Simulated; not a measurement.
**PtS2 (1×1) on GaS (1×1), started at parallel, shifted by (1/3,2/3) (PtS2 octahedral (1T); facing atoms over hollows or bridges; layers strained to one cell)**

Levels used, each named beside its values: PBE+D3(BJ) (plane waves to 420 eV, PAW); PBE+D3(BJ) with spin-orbit coupling (plane waves to 420 eV, PAW); HSE06 (plane waves to 420 eV, PAW). Geometries and values that name no level are of the first. Values not marked SOC have no spin–orbit coupling; PBE gaps are too small against experiment. Its k-point mesh 9×9×1, Fermi–Dirac width 0.01 eV. HSE06 ran on meshes of its own (9×9×1); its edges and gaps are taken over the mesh and over extra points off it, mostly where PBE has its edges. A dipole correction is on.

| Quantity | Result |
|---|---|
| gap between facing atomic planes | 2.79 Å |
| step of the vacuum level across the stack (top less bottom) | +0.21 eV |
| in-plane strain of PtS2 against the same sheet relaxed alone | +1.4 % |
| interaction energy of the frozen layers | -23.1 meV/Å² |
| interaction energy without the D3 term at this geometry | +6.7 meV/Å² |
| PBE gap over the mesh and listed points off it | 1.40 eV, indirect (lowest direct gap 1.62 eV) |
| valence and conduction edges under the vacuum level of the lower face | 5.73 and 4.33 eV |
| HSE06 gap at the same geometry | 2.09 eV |
| PBE+SOC gap at the same geometry | 1.38 eV |
| valence and conduction offsets, upper less lower, from the shift of the potential inside the sheets | +0.12 and -0.67 eV |
| pair of offsets from the separate layers' vacuum levels | -0.10 and -0.89 eV |
| alignment | type I (straddling) by the shift of the potential; the separate layers' vacuum levels would give type II (staggered), so the type is not firm |

```yaml
crystal:
  lattice:
    - [3.59134, 0.00000, 0.00000]
    - [-1.79567, 3.11019, 0.00000]
    - [0.00000, 0.00000, 28.20000]
  atoms:
    - { symbol: S, position: [0.66667, 0.33333, 0.32458] }
    - { symbol: Ga, position: [0.33333, 0.66667, 0.36331] }
    - { symbol: Ga, position: [0.33333, 0.66667, 0.45017] }
    - { symbol: S, position: [0.66667, 0.33333, 0.48864] }
    - { symbol: S, position: [0.00000, 0.00000, 0.58743] }
    - { symbol: Pt, position: [0.33333, 0.66667, 0.63002] }
    - { symbol: S, position: [0.66667, 0.33333, 0.67323] }
```
